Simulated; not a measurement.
**A computed series for Ca: response to strain**

The reference is Ca in the fcc (Cu type) structure (space group Fm-3m, No. 225; a = 5.4558 Å; relaxed with 0.1 eV smearing).

Strains are applied to the cell and any free atomic positions relax.

All numbers come from PBEsol, without spin-orbit coupling.

Notes on the quantities. energy relative to the base: free energy F.

```
variant                   energy relative to the base    pressure  shortest interatomic distance
------------------------  ---------------------------  ----------  -----------------------------
base                                       0 meV/atom     0.0 GPa                       385.8 pm
isotropic strain −2.50 %                 +14 meV/atom     1.6 GPa                       376.1 pm
isotropic strain −2.00 %                +8.7 meV/atom     1.2 GPa                       378.1 pm
isotropic strain −1.50 %                +4.9 meV/atom     0.9 GPa                       380.0 pm
isotropic strain −1.00 %                   (withheld)  (withheld)                       381.9 pm
isotropic strain +0.50 %                +0.5 meV/atom    -0.3 GPa                       387.7 pm
isotropic strain +1.00 %                +2.0 meV/atom    -0.5 GPa                       389.6 pm
isotropic strain +1.50 %                +4.4 meV/atom    -0.7 GPa                       391.6 pm
isotropic strain +2.00 %                +7.8 meV/atom    -1.0 GPa                       393.5 pm
isotropic strain +3.00 %                 +17 meV/atom    -1.4 GPa                       397.4 pm
```

### Question
Complete the table.

### Answer

- isotropic strain −1.00 %, energy relative to the base: +2.2 meV/atom
- isotropic strain −1.00 %, pressure: 0.6 GPa

No phonon test of stability was made.
